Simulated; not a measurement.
Start of a relaxation of (AlN)6/(GaN)6 wurtzite (0001) superlattice on GaN:

```xyz
24
Lattice="3.2181 0.0000 0.0000 -1.6091 2.7870 0.0000 0.0000 0.0000 30.4984" Properties=species:S:1:pos:R:3 pbc="T T T"
Al     0.0000     1.8580     0.0000
N      0.0000     1.8580     1.8508
Al     1.6091     0.9290     2.4612
N      1.6091     0.9290     4.3121
Al     0.0000     1.8580     4.9224
N      0.0000     1.8580     6.7733
Al     1.6091     0.9290     7.3836
N      1.6091     0.9290     9.2345
Al     0.0000     1.8580     9.8449
N      0.0000     1.8580    11.6957
Al     1.6091     0.9290    12.3061
N      1.6091     0.9290    14.1569
Ga     0.0000     1.8580    14.8071
N      0.0000     1.8580    16.7788
Ga     1.6091     0.9290    17.4290
N      1.6091     0.9290    19.4006
Ga     0.0000     1.8580    20.0509
N      0.0000     1.8580    22.0225
Ga     1.6091     0.9290    22.6727
N      1.6091     0.9290    24.6443
Ga     0.0000     1.8580    25.2946
N      0.0000     1.8580    27.2662
Ga     1.6091     0.9290    27.9164
N      1.6091     0.9290    29.8880
```

The numbers are results of PBE (plane waves to 420 eV, PAW), not measurements. Spin–orbit coupling is left out. Its k-point mesh 9×9×1, Fermi–Dirac width 0.01 eV.

Held fixed: cell quantities a, b, angles; free forces relaxed under 0.02 eV/Å.

**Question.** What does it relax into, and how much energy is released?

**Answer.** The energy falls by 0.159 eV, and the end has space group P3m1, which the start had and the run cannot lower.

```xyz
24
Lattice="3.2181 0.0000 0.0000 -1.6091 2.7870 0.0000 0.0000 0.0000 30.5832" Properties=species:S:1:pos:R:3 pbc="T T T"
Al     0.0000     1.8580    -0.0581
N      0.0000     1.8580     1.8536
Al     1.6091     0.9290     2.4195
N      1.6091     0.9290     4.3296
Al     0.0000     1.8580     4.8951
N      0.0000     1.8580     6.8052
Al     1.6091     0.9290     7.3708
N      1.6091     0.9290     9.2809
Al     0.0000     1.8580     9.8467
N      0.0000     1.8580    11.7568
Al     1.6091     0.9290    12.3211
N      1.6091     0.9290    14.2349
Ga     0.0000     1.8580    14.8781
N      0.0000     1.8580    16.8639
Ga     1.6091     0.9290    17.4963
N      1.6091     0.9290    19.4831
Ga     0.0000     1.8580    20.1158
N      0.0000     1.8580    22.1026
Ga     1.6091     0.9290    22.7353
N      1.6091     0.9290    24.7221
Ga     0.0000     1.8580    25.3545
N      0.0000     1.8580    27.3414
Ga     1.6091     0.9290    27.9769
N      1.6091     0.9290    29.9684
```
